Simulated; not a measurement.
The parent structure is PbI$_{2}$ in the CdI2 type structure (space group P-3m1, No. 164; a = 4.560 Å, c = 7.054 Å).

The values are results of r2SCAN+rVV10/PAW, no SOC, not measurements.

It is then changed as follows: the layers are restacked (two layers a cell, second turned by 180° and shifted by a/√3 one way, start P6_3mc; a/√3 is a third of the long diagonal of a hexagonal layer's cell, and shifts in brackets are in units of the in-plane vectors) and relaxed.

Starting cell:

```xyz
6
Lattice="-2.2800 -3.9490 0.0000 -2.2800 3.9490 0.0000 0.0000 0.0000 -14.1078" Properties=species:S:1:pos:R:3 pbc="T T T"
I     -2.2800    -1.3163     0.0000
Pb     0.0000     0.0000   -12.2264
I     -2.2800     1.3163   -10.3451
I     -2.2800    -1.3163    -7.0539
Pb    -2.2800     1.3163    -5.1725
I      0.0000     0.0000    -3.2911
```

**Question.** What happens to the gap character and energy relative to the base?

**Answer.** The gap stays direct. It lies at A in the base and at Γ in the restacked cell, whose doubled height folds A onto Γ. The total energy per atom stays essentially unchanged.

Spin-orbit coupling, missing from the scalar runs, can matter with I and Pb. Stability against distortions was not tested. Labels are those of the standard path for the cell's own space group.
